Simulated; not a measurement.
A junction of GaP and GaAs (zinc blende or diamond type) with the (001) plane, the lattice of GaAs, an extra in-plane strain of -2 %, plain interfaces has a valence offset of +0.33 eV and a conduction offset of -0.54 eV (GaAs less GaP; cell of 6/6 layers).

Plane-wave PAW runs of the program at 420 eV without spin–orbit coupling: superlattices relaxed at PBE give the line-up of the potential, and HSE06 the edges of the strained bulks, on coarser meshes and at the points of PBE's edges. Conduction edges are the lowest valleys, and lattices are PBE's, which mostly lie over measured ones. Materials are held in the type named, stable or not, and perovskites are cubic and untilted by symmetry.

The pair is picked from cases where an offset moves by 0.05 eV or more; larger jumps than 0.2 eV per 1 % of strain, or 0.6 eV, are left out as doubtful line-ups.

Question: How do they change on going to an extra in-plane strain of -3 %, all else kept?

Answer: The valence offset moves by +0.12 eV to +0.45 eV, and the conduction offset stays within 0.05 eV, at -0.54 eV.
